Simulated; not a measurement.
Output of an unnamed-code run (abridged):

```
WARN output.stress: scf.convergence.dr2_threshold = 1e-7 eV (the SCF's general default) is looser than the 4e-10 eV advised for a printed stress (1e-10 eV for …
WARN output.stress: scf.exx.energy_threshold = 1e-6 eV is looser than the 4e-8 eV advised for a stress under a hybrid functional (1e-8 eV for each atom of the …
WARN dft: RAYON_NUM_THREADS=1 ignored (pool sized by the plan → 1); use --threads N
basis.fft_grid_basis auto: the FFT boxes are laid along the combinations [[1, 0, -1], [0, 1, -1], [0, 0, 1]] of the cell's own vectors, 3.685, 3.685 and 8.761 …
Pseudopotentials: kind: paw
Pseudopotential: Ga, paw, valence charge 13
Pseudopotential: Se, paw, valence charge 16
davidson cushion auto → on  (no smearing: the cushion is to keep the highest requested band from converging to the state above it …
Crystal: 4 atoms, lattice volume = 99.926 Å³
Basis set: ecut = 420.4159175005146 eV, 1967 PW (Γ), FFT grids on a1−a3, a2−a3, a3, exchange–correlation on 50×50×120 points (8 copies of the dense FFT grid, shifted against one another)
Bands: 35, of which v1, the nominal top of the filled ones, is band 29 counted from 1 (28 counted from 0)
Symmetry: 6 space group operations
Space group: R3m (ITA 160), of the structure as read, at distance tolerance 4.6e-5 Å
k-points: 13 of 64 (time reversal used)
PAW frozen core: Ga, regenerated for the run's functional, and the local potential with it
PAW frozen core: Se, regenerated for the run's functional, and the local potential with it
Initial density: superposition of atomic densities (neutral atoms: chi_scale 0, normalization atom), corrected by the library's trained network
Initial wavefunctions: pseudopotential atomic-orbital guess
Eigensolver: davidson
Functional: x = pbe(κ = 0.804, μ = 0.2195149727645171), c = pbe(β = 0.06672455060314922), warm-up for x = 0.75 pbe(κ = 0.804, μ = 0.2195149727645171) + 0.25 exact, c = pbe(β = 0.06672455060314922)
   [... inner SCF lines left out ...]
SCF 1 stopped early in 4 iterations: F = -18506.218514 eV  dr2 = 9.45e-6
Functional: x = 0.75 pbe(κ = 0.804, μ = 0.2195149727645171) + 0.25 exact, c = pbe(β = 0.06672455060314922)
Exchange kernel: α = 0.2500, full range, Wigner–Seitz truncation, v(0) = 10853.5531 eV·Å³, q-mesh 4×4×4, nearest image of the exchange supercell L = 14.74 Å, …
SCF 2 stopped early in 8 iterations: F = -18510.369301 eV  dr2 = 3.22e-6
hybrid outer 1: dexx = +2.662e-2 eV, tail = 1.43e-4 eV
Exchange kernel: α = 0.2500, full range, Wigner–Seitz truncation, v(0) = 10853.5531 eV·Å³, q-mesh 4×4×4, nearest image of the exchange supercell L = 14.74 Å, …
SCF 3 converged in 6 iterations: F = -18510.369348 eV  dr2 = 3.05e-10
hybrid outer 2: dexx = +3.630e-6 eV, tail = 1.09e-7 eV, Δε = 3.33e-3 eV (about 1.33e-4 eV left of the loop's levels), ΔF = 3.06e-3 eV/Å (tail 1.35e-3)
Exchange kernel: α = 0.2500, full range, Wigner–Seitz truncation, v(0) = 10853.5531 eV·Å³, q-mesh 4×4×4, nearest image of the exchange supercell L = 14.74 Å, …
SCF 4 converged in 2 iterations: F = -18510.369347 eV  dr2 = 4.14e-10
hybrid outer 3: dexx = +1.315e-9 eV, tail = 1.46e-9 eV, Δε = 1.12e-4 eV (about 2.14e-5 eV left of the loop's levels), ΔF = 2.02e-4 eV/Å (tail 1.86e-4)
hybrid SCF converged: 3 outer / 16 inner (+4 warm-up), last move |dexx| = 1.31e-9 eV, tail = 1.46e-9 eV
Stability not checked (fock_operator)
Free energy (F): -18510.369347 eV
Frozen-core exchange: fock
Harris-Foulkes:  -18510.369347 eV  (|F-HF|=1.27e-10)
Internal energy: -18510.369347 eV  (E = F + TS)
E sigma→0 (E₀):  -18510.369347 eV
Fermi energy:    5.988731 eV
--- Per-component energies (eV) ---
  E_band       = -1136.269817
  E_kinetic    = 469.278666
  E_local      = -10244.415231  (includes V_loc(G=0)·N_el)
  E_nonlocal   = -339.987599
  E_hartree    = 4936.813856
  E_xc         = -267.443777
  E_vxc        = -242.107142  (∫ρ·V_xc dr)
  E_exx        = -257.215899  (= α·E_x^exact, valence–valence)
  E_paw        = -7626.840336  (= ΣΔE_a)
  E_vpaw       = -138.232133  (= ΣTr[D̂ρ^β])
  E_aug_tail   = -0.001423  (compensation charges beyond the density's cutoff)
  E_ewald      = -5178.489159
  E_core_change = -2.068445  (= ΣΔE_core)
  E_smearing   = -0.000000  (= −TS)
  E_closure    = -0.000000  (closes the sum)
  Σ components = -18510.369347   (vs F -18510.369347, Δ=0.00e0)
--- Forces (eV/Å), atoms counted from 1 ---
  atom   1  Ga    -0.00000000    -0.00000000    -0.00634463
  atom   2  Ga     0.00000000     0.00000000     0.01522172
  atom   3  Se     0.00000000    -0.00000001    -0.61192086
  atom   4  Se    -0.00000000     0.00000001     0.60304694
  max |Σ_I F_I| component: 3.17e-6 eV/Å
--- Stress (GPa, compression-positive) ---
        5.571730      -0.000000      -0.000000
       -0.000000       5.571730      -0.000000
       -0.000000      -0.000000       4.751211
  P = ⅓ Tr σ = 5.2982 GPa (52.982 kbar)
  The stress holds the Pulay correction. Without it, at fixed plane waves, as pw.x and ABINIT print it: P = 5.2442 GPa
--- Band table (eV; the first three rows and the last of 13) ---
  k-point 0: bands = ["-45.2393", "-45.2393", "-45.2367", "-45.2367", "-45.1988", "-45.1988", "-45.1966", "-45.1966", "-45.1828", "-45.1807", "-11.6210", "-11.4893", "-11.4893", "-11.4158", "-11.4158", "-11.4076", "-11.4076", "-11.2230", "-11.2230", [...]
  k-point 1: bands = ["-45.2392", "-45.2388", "-45.2366", "-45.2362", "-45.1989", "-45.1988", "-45.1967", "-45.1966", "-45.1826", "-45.1805", "-11.6260", "-11.5659", "-11.5029", "-11.4834", "-11.4186", "-11.3915", "-11.3899", "-11.2640", "-11.2277", [...]
  k-point 2: bands = ["-45.2391", "-45.2383", "-45.2365", "-45.2357", "-45.1990", "-45.1989", "-45.1968", "-45.1966", "-45.1823", "-45.1802", "-11.6709", "-11.5806", "-11.5693", "-11.4825", "-11.4301", "-11.3685", "-11.3646", "-11.2784", "-11.2327", [...]
  k-point 12: bands = ["-45.2393", "-45.2393", "-45.2367", "-45.2367", "-45.1988", "-45.1988", "-45.1966", "-45.1966", "-45.1828", "-45.1807", "-11.6210", "-11.4893", "-11.4893", "-11.4158", "-11.4158", "-11.4076", "-11.4076", "-11.2230", [...]
```

The structure:

```
CELL_PARAMETERS angstrom
      1.84237     1.06369     8.49840
     -1.84237     1.06369     8.49840
      0.00000    -2.12738     8.49840
ATOMIC_POSITIONS crystal
  Ga 0.95319 0.95319 0.95319
  Ga 0.04646 0.04646 0.04646
  Se 0.24233 0.24233 0.24233
  Se 0.42403 0.42403 0.42403
```

### Question
Write an input that gives this output.

### Answer
Other spellings and defaults could give the same log, and not every line can be read from it. The input that was run (DFT, PBE0, plane waves, default PAW files made with PBE):

Unnamed-code input:
```yaml
crystal:
  lattice:
    - [1.842366, 1.063691, 8.498399]
    - [-1.842366, 1.063691, 8.498399]
    - [0.000000, -2.127381, 8.498399]
  atoms:
    - { symbol: Ga, position: [0.953190, 0.953190, 0.953190] }
    - { symbol: Ga, position: [0.046463, 0.046463, 0.046463] }
    - { symbol: Se, position: [0.242333, 0.242333, 0.242333] }
    - { symbol: Se, position: [0.424027, 0.424027, 0.424027] }
basis:
  ecutwfc: 30.9 Ry
kpoints:
  mp_grid: { grid: [4, 4, 4] }
hamiltonian:
  xc: pbe0
  pseudopotentials: { kind: paw }
scf:
  occupations: { method: fixed }
output:
  forces: true
  eigenvalues: true
  stress: true
```

The starting cell comes from a database of computed structures (which also holds hypothetical and non-ambient phases and stackings), without a prior relaxation at this level. Its lattice was rescaled by a random factor within 2.5 % of one. With a pressure of about 5 GPa the cell is away from its equilibrium volume at this level. The unnamed code's pressure includes its estimate of the finite-basis (Pulay) stress.

The unnamed code is a first-principles code.
